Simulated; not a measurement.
Consider a 16-atom cell of (Ti,W)N started in the rock salt structure, site fractions Ti 0.250, W 0.750, short-range order -0.11 among the nearest mixed sites of the first mixed sublattice (0 is random, a negative value favours unlike neighbours), space group Cmmm at the end, an ordered arrangement that its symmetry holds. Its start:

```
CELL_PARAMETERS angstrom
      0.00000     4.33661     4.33661
      4.33839    -0.00230     4.33892
      4.33839     4.33892    -0.00230
ATOMIC_POSITIONS crystal
  W  0.00000 0.00000 0.00000
  Ti 0.00000 0.00000 0.50000
  W  0.00000 0.50000 0.00000
  W  0.00000 0.50000 0.50000
  W  0.50000 0.00000 0.00000
  Ti 0.50000 0.00000 0.50000
  W  0.50000 0.50000 0.00000
  W  0.50000 0.50000 0.50000
  N  0.25000 0.24111 0.25889
  N  0.25590 0.24410 0.74410
  N  0.24410 0.75590 0.25590
  N  0.25000 0.75888 0.74112
  N  0.75000 0.24112 0.25888
  N  0.75590 0.24410 0.74410
  N  0.74410 0.75590 0.25590
  N  0.75000 0.75889 0.74111
```

Level of theory: PBE (plane waves to 420 eV, PAW). Spin–orbit coupling is left out; the runs are not spin-polarised; with elements this heavy it can move edges by tenths of an eV. Its k-point mesh 5×5×5, Fermi–Dirac width 0.05 eV.

Problem. Predict the alloy's volume and bond lengths.

Solution. 
| Item | Value |
|---|---|
| volume per atom | 10.09 Å³ |
| N–W bonds (within 1.22 times the sum of covalent radii) | 2.179 Å on average, from 2.135 to 2.214 (36) |
| N–Ti bonds (within 1.22 times the sum of covalent radii) | 2.144 Å on average, from 2.106 to 2.163 (12) |
